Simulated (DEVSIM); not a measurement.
System: Schottky contact on n-type In0.49Ga0.51P, at 300 K.

```
layer (left to right)       material  thickness (μm)  Nd (cm⁻³)  τn (s)  τp (s)
---------------------  -------------  --------------  ---------  ------  ------
1                      In0.49Ga0.51P            19.0       1e15  1.8e-8  1.8e-8
```

Left contact: Schottky, work function 5.56 eV, emission velocity 3.6e6 cm/s. Right contact: ohmic. Voltage is applied to the left contact. Recombination: SRH at mid-gap, radiative, Auger. Mobility is μmin + (μ − μmin)/(1 + (N/Nref)^α).

The device is made up for the run: typed textbook-type constants, with dimensions and the other settings drawn at random. Values at 300 K.

| parameter | In0.49Ga0.51P |
|---|---|
| gap (eV) | 1.89 |
| affinity (eV) | 4 |
| permittivity | 11.8 |
| Nc (cm⁻³) | 9e17 |
| Nv (cm⁻³) | 1.3e19 |
| μn (cm²/Vs) | 1500 |
| μp (cm²/Vs) | 80 |
| μn,min | 400 |
| μp,min | 15 |
| Nref,n | 2e16 |
| Nref,p | 1.5e17 |
| αn | 0.7 |
| αp | 0.8 |
| B (cm³/s) | 1e-10 |
| Cn (cm⁶/s) | 3e-30 |
| Cp (cm⁶/s) | 3e-30 |

Simulated with DEVSIM: 1D drift-diffusion, Boltzmann statistics, complete ionisation; no tunnelling, impact ionisation, image-force lowering or self-heating. Metal contacts follow the ideal Schottky-Mott rule: no Fermi-level pinning, no interface dipoles.

Task: Tabulate band edges, carrier densities and field at 1.15 V on the left contact.

Result: Energies count from the Fermi level of the right contact; mesh points crowd at the junctions.

```json
[
 {"x (μm)": "0.000", "Ec (eV)": "0.410", "Ev (eV)": "-1.480", "n (cm⁻³)": "8.5e10", "p (cm⁻³)": "3.7e13", "field (V/cm)": "-8000"},
 {"x (μm)": "0.01679", "Ec (eV)": "0.397", "Ev (eV)": "-1.493", "n (cm⁻³)": "1.6e11", "p (cm⁻³)": "2.2e13", "field (V/cm)": "-7800"},
 {"x (μm)": "0.04530", "Ec (eV)": "0.375", "Ev (eV)": "-1.515", "n (cm⁻³)": "4.1e11", "p (cm⁻³)": "9.7e12", "field (V/cm)": "-7300"},
 {"x (μm)": "0.08900", "Ec (eV)": "0.345", "Ev (eV)": "-1.545", "n (cm⁻³)": "1.4e12", "p (cm⁻³)": "3.0e12", "field (V/cm)": "-6600"},
 {"x (μm)": "0.2018", "Ec (eV)": "0.280", "Ev (eV)": "-1.610", "n (cm⁻³)": "1.8e13", "p (cm⁻³)": "2.4e11", "field (V/cm)": "-4900"},
 {"x (μm)": "0.3595", "Ec (eV)": "0.220", "Ev (eV)": "-1.670", "n (cm⁻³)": "1.8e14", "p (cm⁻³)": "2.4e10", "field (V/cm)": "-2700"},
 {"x (μm)": "0.6271", "Ec (eV)": "0.183", "Ev (eV)": "-1.707", "n (cm⁻³)": "7.6e14", "p (cm⁻³)": "5.2e9", "field (V/cm)": "-540"},
 {"x (μm)": "1.277", "Ec (eV)": "0.176", "Ev (eV)": "-1.714", "n (cm⁻³)": "1.0e15", "p (cm⁻³)": "2.8e9", "field (V/cm)": "≈ 0"},
 {"x (μm)": "2.185", "Ec (eV)": "0.175", "Ev (eV)": "-1.714", "n (cm⁻³)": "1.0e15", "p (cm⁻³)": "1.8e9", "field (V/cm)": "≈ 0"},
 {"x (μm)": "3.726", "Ec (eV)": "0.176", "Ev (eV)": "-1.714", "n (cm⁻³)": "1.0e15", "p (cm⁻³)": "7.9e8", "field (V/cm)": "≈ 0"},
 {"x (μm)": "6.089", "Ec (eV)": "0.176", "Ev (eV)": "-1.714", "n (cm⁻³)": "1.0e15", "p (cm⁻³)": "2.3e8", "field (V/cm)": "≈ 0"},
 {"x (μm)": "11.56", "Ec (eV)": "0.176", "Ev (eV)": "-1.714", "n (cm⁻³)": "1.0e15", "p (cm⁻³)": "1.3e7", "field (V/cm)": "≈ 0"},
 {"x (μm)": "14.63", "Ec (eV)": "0.176", "Ev (eV)": "-1.714", "n (cm⁻³)": "1.0e15", "p (cm⁻³)": "2600000", "field (V/cm)": "≈ 0"},
 {"x (μm)": "16.44", "Ec (eV)": "0.176", "Ev (eV)": "-1.714", "n (cm⁻³)": "1.0e15", "p (cm⁻³)": "970000", "field (V/cm)": "≈ 0"},
 {"x (μm)": "17.73", "Ec (eV)": "0.176", "Ev (eV)": "-1.714", "n (cm⁻³)": "1.0e15", "p (cm⁻³)": "390000", "field (V/cm)": "≈ 0"},
 {"x (μm)": "18.26", "Ec (eV)": "0.176", "Ev (eV)": "-1.714", "n (cm⁻³)": "1.0e15", "p (cm⁻³)": "220000", "field (V/cm)": "≈ 0"},
 {"x (μm)": "18.57", "Ec (eV)": "0.176", "Ev (eV)": "-1.714", "n (cm⁻³)": "1.0e15", "p (cm⁻³)": "120000", "field (V/cm)": "≈ 0"},
 {"x (μm)": "18.75", "Ec (eV)": "0.176", "Ev (eV)": "-1.714", "n (cm⁻³)": "1.0e15", "p (cm⁻³)": "72000", "field (V/cm)": "≈ 0"},
 {"x (μm)": "18.89", "Ec (eV)": "0.176", "Ev (eV)": "-1.714", "n (cm⁻³)": "1.0e15", "p (cm⁻³)": "33000", "field (V/cm)": "≈ 0"},
 {"x (μm)": "18.94", "Ec (eV)": "0.176", "Ev (eV)": "-1.714", "n (cm⁻³)": "1.0e15", "p (cm⁻³)": "16000", "field (V/cm)": "≈ 0"},
 {"x (μm)": "18.98", "Ec (eV)": "0.176", "Ev (eV)": "-1.714", "n (cm⁻³)": "1.0e15", "p (cm⁻³)": "6800", "field (V/cm)": "≈ 0"},
 {"x (μm)": "19.00", "Ec (eV)": "0.176", "Ev (eV)": "-1.714", "n (cm⁻³)": "1.0e15", "p (cm⁻³)": "< 1e2", "field (V/cm)": "≈ 0"}
]
```
